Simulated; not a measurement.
**N on the 1x1 (111) surface of ceria (cut with top plane O), one in a 2x2 cell, started at the site 'hollow Ce'**

Host crystal: ceria, with a band gap (PBE, scalar-relativistic without spin-orbit coupling).

All values below come from PBE (plane waves to 420 eV, PAW).

Set-up: 37 atoms, 7.8 Å thick at the start under the adsorbate (thin: gaps and levels are the slab's own); mesh 3x3x1; 0.01 eV smearing; dipole correction on; 16 atoms held, the rest relaxed; symmetry of the start imposed; spin-polarised, ending with about 3.0 μB a cell; orders that need a larger cell were not tried, no spin-orbit, no U, no dispersion correction. The N starts over the midpoint of two top O atoms and drifts towards a Ce, but forms no chemical bond: it ends about 3 Å from its nearest neighbours and keeps the free atom's quartet spin. In PBE this state lies 2.33 eV over the lowest of the starts that converged ('hollow O', where the adsorbate paired with a surface O atom).

The adsorption energy against ½ N2(g) is 5.21 eV and the gap of the slab on its k-mesh is 1.64 eV. The highest filled level below the top vacuum level is 6.42 eV and the change of the step from the bottom to the top vacuum level, against the clean slab is 0.11 eV. The energy released by relaxation comes out as 0.037 eV, the height of the N atom over the mean of the host atoms within 0.3 Å of the top one is 2.235 Å and the magnetic moment of the cell is 3.00 μB. The host atoms nearest the N atom are O at 3.02 Å, O at 3.02 Å, Ce at 3.04 Å. The largest move of a host atom is 0.01 Å and the note is in the relaxation the adsorbate left its starting site by 0.6 Å. The cost is about 29 core-minutes (a rough figure).

A negative adsorption energy means that the adsorbate is more stable on the surface than in its reference.
